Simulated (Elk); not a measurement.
A working Elk input for SrO (Fm-3m, 2 atoms in the cell) (DFT, PBE, all-electron FP-LAPW, Elk's shipped species files, APW+lo basis with extra local orbitals):

```
tasks
  0

xctype
  20

rgkmax
  7.5

gmaxvr
  16.0

nxlo
  2

lorbcnd
  .true.

lmaxi
  2

stype
  0

swidth
  0.0001

maxscl
  100

scale
  1.889726125

avec
    0.0000000000    2.5408940000    2.5408940000
    2.5408940000    0.0000000000    2.5408940000
    2.5408940000    2.5408940000    0.0000000000

sppath
  'species/'

atoms
  2
  'Sr.in'
  1
  0.5000000000  0.5000000000  0.5000000000    0.0 0.0 0.0
  'O.in'
  1
  0.0000000000  0.0000000000  0.0000000000    0.0 0.0 0.0

ngridk
  9 9 9
```

The run converged in 16 iterations: total energy -88581.8824 eV; pressure from finite strains at a fixed basis (rough; not comparable with other codes) 4.84 GPa; top of the valence band (on the code's own zero) 5.19 eV; gap on the k-point mesh 3.41 eV. Each of these slips is then made, one at a time:

(1)
```diff
+chgexs
+  -2.0
+
```

(2)
```diff
 stype
-  0
+  -1
```

**Question.** Predict the outcome of each change.

**Answer.** 
(1) An unintended net charge. The run converged in 15 iterations without an error; against the sound input no clean gap remains on the mesh (levels overlap or are partly filled), against 3.41 eV before.

(2) A value outside the range that the key allows. The program stopped before any SCF iteration, with the message: Error(getsdata): stype not defined : -1.

The starting cell comes from a database of computed structures (which also holds hypothetical and non-ambient phases and stackings), without a prior relaxation at this level. Its lattice was rescaled by a random factor within 2.5 % of one. Values depend on the basis (sphere radii, cutoffs, local orbitals), which need not be converged.

Left out of this page: 2 runs of the series outside the window shown, repeating another row's setting, or not comparable; 1 run of the series stopped by limits of time or memory.
